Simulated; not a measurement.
Start from NbN in the rock salt structure (space group Fm-3m, No. 225; a = 4.422 Å; relaxed with 0.1 eV smearing). Axes: x, y, z lie along the cube axes.

Calculations: PBE, no SOC, earlier PAW set.

One thing is altered: uniaxial strain ε_zz = +3.30 %, all other strain components held at zero; the atoms relax in the strained cell.

Question: Estimate the effect on the energy relative to the base.

Answer: The energy increases by 20 meV/atom.

Question: What does the calculation give for the stress after the change?

Answer: The stress (xx, yy, zz, yz, xz, xy; compression positive) comes out as (-4.3, -4.3, -17.0, 0.0, 0.0, 0.0) GPa.

Whether these cells are dynamically stable was not tested. The final runs are not spin-polarised.
